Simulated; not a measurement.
Starting geometry of a relaxation of a model of amorphous Si48Ge24, as a machine-learned potential (CHGNet) left it. It is a model cell: composition and starting density were chosen by hand, and all elements were melted together.

```
GeSi2
1.0
   11.71823     0.00000     0.00000
    0.00000    11.71823     0.00000
    0.00000     0.00000    11.71823
Si Ge
48 24
Direct
  0.39859   0.95544   0.34700
  0.08902   0.58075   0.42502
  0.30132   0.10262   0.64487
  0.37596   0.42892   0.91205
  0.44380   0.87118   0.69351
  0.78578   0.53347   0.99333
  0.32351   0.93206   0.54475
  0.49900   0.12925   0.36516
  0.82161   0.10907   0.09853
  0.39530   0.02844   0.80830
  0.92929   0.91811   0.83501
  0.68776   0.39946   0.48845
  0.59993   0.84243   0.07997
  0.10075   0.86586   0.21835
  0.10019   0.50649   0.11445
  0.48331   0.59242   0.85597
  0.92365   0.38677   0.66985
  0.41834   0.21506   0.52944
  0.68640   0.81570   0.25666
  0.79419   0.98635   0.25848
  0.11262   0.37979   0.40442
  0.59924   0.52441   0.35829
  0.04367   0.41104   0.82709
  0.67265   0.01193   0.99656
  0.69670   0.09579   0.39756
  0.22836   0.20906   0.17196
  0.75907   0.45428   0.17329
  0.02519   0.75179   0.90401
  0.43623   0.64612   0.37571
  0.10758   0.89899   0.02243
  0.09193   0.21597   0.86779
  0.17022   0.70774   0.77157
  0.80356   0.52577   0.59353
  0.72217   0.99081   0.56785
  0.89840   0.65021   0.46565
  0.29540   0.50657   0.07498
  0.30923   0.35725   0.44319
  0.26949   0.64272   0.49869
  0.67726   0.12423   0.71361
  0.98241   0.55677   0.95872
  0.07003   0.33256   0.21266
  0.55680   0.12256   0.87727
  0.40926   0.86194   0.14151
  0.80898   0.26072   0.40294
  0.73149   0.94589   0.81477
  0.86717   0.28603   0.20759
  0.01754   0.94779   0.65836
  0.53777   0.81730   0.39400
  0.16496   0.81181   0.59411
  0.82188   0.25113   0.78588
  0.98956   0.06546   0.97641
  0.13719   0.66590   0.24321
  0.35529   0.66561   0.18686
  0.61275   0.81265   0.59275
  0.97495   0.95606   0.34957
  0.88989   0.85762   0.52282
  0.57004   0.30739   0.63626
  0.37074   0.48812   0.59780
  0.30717   0.92442   0.97189
  0.27369   0.23511   0.96972
  0.35748   0.75249   0.83815
  0.64949   0.58803   0.72174
  0.39914   0.28965   0.26314
  0.98797   0.26046   0.51943
  0.77696   0.63142   0.29388
  0.54826   0.41965   0.17675
  0.63959   0.67820   0.96288
  0.18071   0.51025   0.70857
  0.53552   0.31070   0.96606
  0.10107   0.13773   0.66867
  0.20788   0.03312   0.28584
  0.69591   0.40847   0.85917
```

Level of theory: PBE, scalar-relativistic without spin-orbit coupling (plane waves to 420 eV, PAW). Sampling: one k-point at (1/4, 1/4, 1/4); Fermi-Dirac width 0.05 eV; no spin polarisation. The cell may change its volume and shape.

Bonds are counted up to Si-Si 2.68 Å, Si-Ge 2.80 Å, Ge-Ge 2.76 Å.

Question: What does the relaxation do?

Answer: The energy falls by 96 meV/atom in 25 steps, and the largest force component goes from 0.74 to 0.012 eV/Å. The calculation finished and met its thresholds. The volume changes by -1.5 %, to 1585.2 Å³ (the energy change holds a step of up to some meV/atom where a fresh plane-wave basis is taken at the new cell). Stress components of up to 0.0 GPa stay. Mean coordination at one set of cut-offs (metal atoms count anions alone where O, N, F or Cl are present): Si 4.00 to 4.02, Ge 3.50 to 3.88. A later run seeded with moments lost them.

Question: Which 6 atoms move most, and how (Å, apart from the cell's own change and a common shift)?

Answer: 
```tsv
atom	dx	dy	dz
Si45	0.17	-1.29	0.43
Si10	-0.52	1.05	0.65
Ge62	0.26	1.08	-0.26
Si31	-1.05	-0.16	-0.41
Ge68	0.81	-0.57	0.54
Ge71	0.75	-0.67	-0.30
```
